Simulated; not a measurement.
Hypothetical fluorite TaGe2 under a change: uniaxial strain ε_yy = +4.85 %

Base system: TaGe2 in the fluorite structure (space group Fm-3m, No. 225; a = 6.232 Å; a hypothetical phase, not in the database extracts checked; relaxed with 0.1 eV smearing). Axes: x, y, z lie along the cube axes.

One thing is altered: the cell is stretched by 4.85 % along y with no lateral relaxation, atoms relaxed at fixed cell.

Level of theory: plane-wave PAW DFT at the r2SCAN level (unnamed code 500 eV), scalar-relativistic without spin-orbit coupling. Settings: 16×16×16 k-points, 0.1 eV Fermi–Dirac smearing.

```csv
quantity,base,changed,shift
volume per atom,20.17 Å³,21.15 Å³,+0.98 Å³
shortest interatomic distance,2.699 Å,2.743 Å,+0.044 Å
energy relative to the base (free energy F),0 meV/atom,+7.9 meV/atom,+7.9 meV/atom
"pressure (mean of the normal stresses, compression positive)",0.0 GPa,-4.8 GPa,-4.8 GPa
band gap,zero,zero,–
"stress (xx, yy, zz, yz, xz, xy; compression positive)",–,"(-5.9, -2.4, -5.9, 0.0, 0.0, 0.0) GPa",–
```

The stretch along y gives a larger tension across it (xx, zz) than along it (yy). This points to C11 < C12, so the cubic base is held by symmetry and is probably unstable against a tetragonal distortion. Phonons were not checked. The final runs are not spin-polarised. An odd electron count without spin: TaGe2. TaGe2 has a high density of states at the Fermi level and may be magnetic at this level.
